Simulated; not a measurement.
One thermal frame of NiSi2 (fluorite type), cell Si64Ni32, begun in the crystal structure [in the run: it stayed crystalline; mean temperature 624 K (target 640 K); density 4.59 g/cm³, volume +5 % from the start crystal's], 640 K, computed (plane waves, PAW) at several levels on the same positions and k-sampling (one point, (1/4, 1/4, 1/4)); no spin polarisation or spin-orbit coupling.

The frame comes from MD with PBE. The base level is PBE (cutoff 420 eV), whose static pressure on this k-sampling is -0.6 GPa. On the run's last frame a denser k-mesh moved the forces by 0.038 eV/Å rms, the static pressure by -0.28 GPa and the free energy by -6 meV/atom, which is about how far such values are converged. That check is the base level's. Differences between levels on one k-sampling err less than the absolute values. Cutoffs of the other levels: 500 eV for r2SCAN, the files' default (420 eV for most) otherwise. Volume per atom 13.84 Å³.

| level | static pressure less the base's (GPa) | rms force change from the base (eV/Å) | cost |
|---|---|---|---|
| PBE | 0 | 0 | (base) |
| r2SCAN | ___ | ___ | (not compared) |

### Question
What belongs in the gaps?

### Answer

- r2SCAN, static pressure less the base's (GPa): -4.9
- r2SCAN, rms force change from the base (eV/Å): 0.04

The program is an electronic-structure code.
